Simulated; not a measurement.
An input for hcp Y (0 0 1) on wurtzite CdS (0 0 1) (film strained to the substrate, cut from the bulks, relaxed with a machine-learned potential and then by 11 earlier steps of this PBE relaxation, which the run continues; slabs Cd12S12 and Y16, which can lie off the formulas):

Input:
```yaml
crystal:
  lattice:
    - [7.268038176, 0.000065832, 0.055756246]
    - [3.634130798, 6.29448049, 0.003293302]
    - [1.105296259, -2.721931777, 25.583331917]
  atoms:
    - { symbol: Cd, position: [0.731570438, 0.417031254, 0.048136677] }
    - { symbol: Cd, position: [0.240828793, 0.028676459, 0.047934464] }
    - { symbol: Cd, position: [1.123110998, 0.539135482, 0.047282898] }
    - { symbol: Cd, position: [0.975591893, 0.391989521, 0.18299399] }
    - { symbol: Cd, position: [0.646416628, 0.051529514, 0.173304497] }
    - { symbol: Cd, position: [0.308071008, 0.72279706, 0.18076658] }
    - { symbol: S, position: [0.657851578, 0.380308417, 0.146410677] }
    - { symbol: S, position: [0.315601884, 0.041512815, 0.146121361] }
    - { symbol: S, position: [0.996994637, 0.699426792, 0.145162425] }
    - { symbol: S, position: [0.935157092, 0.438099622, 0.282933359] }
    - { symbol: S, position: [0.605660718, 0.095211194, 0.276727804] }
    - { symbol: S, position: [0.266920508, 0.767173942, 0.281280273] }
    - { symbol: Cd, position: [0.589588797, 0.442407477, 0.310436129] }
    - { symbol: Cd, position: [0.260374007, 0.112618622, 0.31153127] }
    - { symbol: Cd, position: [0.918960346, 0.788880617, 0.315094406] }
    - { symbol: Cd, position: [0.86765117, 0.507964837, 0.444217971] }
    - { symbol: Cd, position: [0.528191843, 0.178390522, 0.443357483] }
    - { symbol: Cd, position: [0.213153013, 0.836815106, 0.448527534] }
    - { symbol: S, position: [0.551432377, 0.489641625, 0.411456927] }
    - { symbol: S, position: [0.211222225, 0.158085672, 0.412781202] }
    - { symbol: S, position: [0.88358794, 0.832586289, 0.417279741] }
    - { symbol: S, position: [0.812907512, 0.561500542, 0.546468189] }
    - { symbol: S, position: [0.4159806, 0.266700088, 0.543716792] }
    - { symbol: S, position: [0.281033154, 0.834641387, 0.547021881] }
    - { symbol: Y, position: [0.018812259, 0.982081966, 0.62847051] }
    - { symbol: Y, position: [0.540278435, 0.94941843, 0.601225871] }
    - { symbol: Y, position: [0.067978798, 0.456874009, 0.619885365] }
    - { symbol: Y, position: [0.539049425, 0.482715662, 0.603961047] }
    - { symbol: Y, position: [0.16728014, 0.181207799, 0.729564012] }
    - { symbol: Y, position: [0.644414899, 0.193214558, 0.727991038] }
    - { symbol: Y, position: [0.166146611, 0.687939059, 0.730340156] }
    - { symbol: Y, position: [0.667316866, 0.683567025, 0.729583186] }
    - { symbol: Y, position: [0.938908582, 0.076984224, 0.838450933] }
    - { symbol: Y, position: [0.451736086, 0.062640526, 0.84075097] }
    - { symbol: Y, position: [0.954289025, 0.572355791, 0.840284135] }
    - { symbol: Y, position: [0.450131671, 0.571795786, 0.841925726] }
    - { symbol: Y, position: [0.070982508, 0.284904561, 0.949627061] }
    - { symbol: Y, position: [0.548449232, 0.294146919, 0.951306685] }
    - { symbol: Y, position: [0.077060784, 0.802858422, 0.951369818] }
    - { symbol: Y, position: [0.587932524, 0.765052402, 0.951767452] }
basis:
  ecutwfc: 420
  ecutrho_ratio: 4
  xc_grid: 2
kpoints:
  mp_grid: { grid: [4, 4, 1] }
hamiltonian:
  xc: pbe
  dispersion: none
  pseudopotentials: { kind: paw }
scf:
  n_extra_bands: 59
  occupations: { method: fermi_dirac, width: 0.05 }
output:
  forces: true
  stress: true
  eigenstates:
    kpoints:
      - [0, 0, 0]
      - [0.5, 0, 0]
      - [0, 0.5, 0]
      - [0.5, 0.5, 0]
    e_range: [-3.5, 3.5]
    localisation: true
relax:
  f_tol: 0.04
  max_steps: 70
  cell: { fix: [a, b, gamma], stress_tol: 0.3 }
```

Calculation: PBE (plane waves to 420 eV, PAW). Scalar-relativistic, without spin–orbit coupling; the runs are not spin-polarised. Its k-point mesh 4×4×1, Fermi–Dirac width 0.05 eV.

Write the closing report of this run, without the band table and long remarks, to eight decimals at most.


```
SCF converged after 3 iterations
Free energy (F): -171475.159292 eV
Harris-Foulkes:  -171475.159292 eV  (|F-HF|=6.69e-9)
Internal energy: -171474.885647 eV  (E = F + TS)
E sigma→0 (E₀):  -171475.022469 eV
Entropy (-TS):   -0.273644 eV (-6.841 meV/atom)
Fermi energy:    8.363905 eV
--- Per-component energies (eV) ---
  E_band       = -8230.971785
  E_kinetic    = 12208.143091
  E_local      = -79632.150505  (includes V_loc(G=0)·N_el)
  E_nonlocal   = 1541.922234
  E_hartree    = 35963.364798
  E_xc         = -6050.893517
  E_vxc        = -6881.655795  (∫ρ·V_xc dr)
  E_paw        = -101408.857791  (= ΣΔE_a)
  E_vpaw       = -7393.947925  (= ΣTr[D̂ρ^β])
  E_aug_tail   = 0.000229  (compensation charges beyond the density's cutoff)
  E_ewald      = -34096.414186
  E_smearing   = -0.273644  (= −TS)
  E_closure    = 0.000000  (closes the sum)
  Σ components = -171475.159292   (vs F -171475.159292, Δ=0.00e0)
--- Forces (eV/Å), atoms counted from 1 ---
  atom   1  Cd    -0.00200724    -0.00103373    -0.00300154
  atom   2  Cd    -0.00334194     0.00294060     0.00293950
  atom   3  Cd    -0.00350997     0.00249517     0.00387993
  atom   4  Cd     0.00242885     0.00141081     0.00139600
  atom   5  Cd     0.00091292    -0.00085977    -0.00078852
  atom   6  Cd    -0.00111945     0.00088552    -0.00043835
  atom   7  S      0.00394521    -0.00152528    -0.00448356
  atom   8  S      0.00211590    -0.00013733    -0.00044025
  atom   9  S     -0.00163910    -0.00124130     0.00050639
  atom  10  S      0.00125554    -0.00073351    -0.00000092
  atom  11  S      0.00053322    -0.00009381    -0.00002391
  atom  12  S      0.00045424    -0.00066015    -0.00187722
  atom  13  Cd     0.00189204    -0.00066430     0.00089426
  atom  14  Cd     0.00182008     0.00080934     0.00124226
  atom  15  Cd     0.00055805     0.00018553     0.00029324
  atom  16  Cd     0.00075511    -0.00118484    -0.00119587
  atom  17  Cd    -0.00107042     0.00142361     0.00299200
  atom  18  Cd     0.00257631    -0.00099102     0.00277185
  atom  19  S     -0.00010859    -0.00079889    -0.00303759
  atom  20  S      0.00097378     0.00058631     0.00010971
  atom  21  S     -0.00120316    -0.00070373    -0.00076485
  atom  22  S      0.00302934    -0.00338044     0.01711446
  atom  23  S      0.00458324     0.00169586     0.00939801
  atom  24  S      0.00465641    -0.00619034     0.01022605
  atom  25  Y      0.01315852     0.01298213    -0.00768389
  atom  26  Y     -0.00526231     0.00665383    -0.00937601
  atom  27  Y     -0.02555141    -0.01474382    -0.01438209
  atom  28  Y     -0.00565720     0.00845556    -0.00809354
  atom  29  Y     -0.00769353     0.00321574     0.01941954
  atom  30  Y     -0.00085925    -0.00609490    -0.00349242
  atom  31  Y      0.00467822     0.00595325     0.00523881
  atom  32  Y      0.00676881    -0.00659535    -0.02395070
  atom  33  Y      0.00456642    -0.00046934    -0.01472666
  atom  34  Y     -0.00705483     0.00357458    -0.01226368
  atom  35  Y      0.00636222    -0.02538174    -0.00348341
  atom  36  Y     -0.00148390     0.01116394     0.00191688
  atom  37  Y      0.01259364     0.00489887     0.01030188
  atom  38  Y     -0.00456637    -0.00102030     0.00446550
  atom  39  Y      0.01052437    -0.00147644     0.00990335
  atom  40  Y     -0.01901415     0.00665532     0.00849487
  max |Σ_I F_I| component: 5.66e-6 eV/Å
--- Stress (GPa, compression-positive) ---
        0.498959      -0.006529       0.002243
       -0.006529       0.471282       0.003436
        0.002243       0.003436      -0.003625
  P = ⅓ Tr σ = 0.3222 GPa (3.222 kbar)
--- Relaxed structure (1 steps of the walk, 1 accepted, 1 SCFs on fresh bases) ---
  F+E_penalty+E_count = -171475.15929169 eV   max|allowed force component| = 2.555e-2 eV/Å   (the final SCF, on the basis selected at the relaxed cell)
  cell:  # Å, volume = 1169.5193 Å³
    - [7.26803818, 6.5832e-5, 0.05575625]
    - [3.63413080, 6.29448049, 0.00329330]
    - [1.10529626, -2.72193178, 25.58333192]
  atoms:
    - { symbol: Cd, position: [0.73157044, 0.41703125, 0.04813668] }
    - { symbol: Cd, position: [0.24082879, 0.02867646, 0.04793446] }
    - { symbol: Cd, position: [1.12311100, 0.53913548, 0.04728290] }
    - { symbol: Cd, position: [0.97559189, 0.39198952, 0.18299399] }
    - { symbol: Cd, position: [0.64641663, 0.05152951, 0.17330450] }
    - { symbol: Cd, position: [0.30807101, 0.72279706, 0.18076658] }
    - { symbol: S, position: [0.65785158, 0.38030842, 0.14641068] }
    - { symbol: S, position: [0.31560188, 0.04151281, 0.14612136] }
    - { symbol: S, position: [0.99699464, 0.69942679, 0.14516243] }
    - { symbol: S, position: [0.93515709, 0.43809962, 0.28293336] }
    - { symbol: S, position: [0.60566072, 0.09521119, 0.27672780] }
    - { symbol: S, position: [0.26692051, 0.76717394, 0.28128027] }
    - { symbol: Cd, position: [0.58958880, 0.44240748, 0.31043613] }
    - { symbol: Cd, position: [0.26037401, 0.11261862, 0.31153127] }
    - { symbol: Cd, position: [0.91896035, 0.78888062, 0.31509441] }
    - { symbol: Cd, position: [0.86765117, 0.50796484, 0.44421797] }
    - { symbol: Cd, position: [0.52819184, 0.17839052, 0.44335748] }
    - { symbol: Cd, position: [0.21315301, 0.83681511, 0.44852753] }
    - { symbol: S, position: [0.55143238, 0.48964162, 0.41145693] }
    - { symbol: S, position: [0.21122223, 0.15808567, 0.41278120] }
    - { symbol: S, position: [0.88358794, 0.83258629, 0.41727974] }
    - { symbol: S, position: [0.81290751, 0.56150054, 0.54646819] }
    - { symbol: S, position: [0.41598060, 0.26670009, 0.54371679] }
    - { symbol: S, position: [0.28103315, 0.83464139, 0.54702188] }
    - { symbol: Y, position: [0.01881226, 0.98208197, 0.62847051] }
    - { symbol: Y, position: [0.54027843, 0.94941843, 0.60122587] }
    - { symbol: Y, position: [0.06797880, 0.45687401, 0.61988536] }
    - { symbol: Y, position: [0.53904942, 0.48271566, 0.60396105] }
    - { symbol: Y, position: [0.16728014, 0.18120780, 0.72956401] }
    - { symbol: Y, position: [0.64441490, 0.19321456, 0.72799104] }
    - { symbol: Y, position: [0.16614661, 0.68793906, 0.73034016] }
    - { symbol: Y, position: [0.66731687, 0.68356702, 0.72958319] }
    - { symbol: Y, position: [0.93890858, 0.07698422, 0.83845093] }
    - { symbol: Y, position: [0.45173609, 0.06264053, 0.84075097] }
    - { symbol: Y, position: [0.95428903, 0.57235579, 0.84028413] }
    - { symbol: Y, position: [0.45013167, 0.57179579, 0.84192573] }
    - { symbol: Y, position: [0.07098251, 0.28490456, 0.94962706] }
    - { symbol: Y, position: [0.54844923, 0.29414692, 0.95130668] }
    - { symbol: Y, position: [0.07706078, 0.80285842, 0.95136982] }
    - { symbol: Y, position: [0.58793252, 0.76505240, 0.95176745] }
```

Cost: roughly 11 core-minutes.
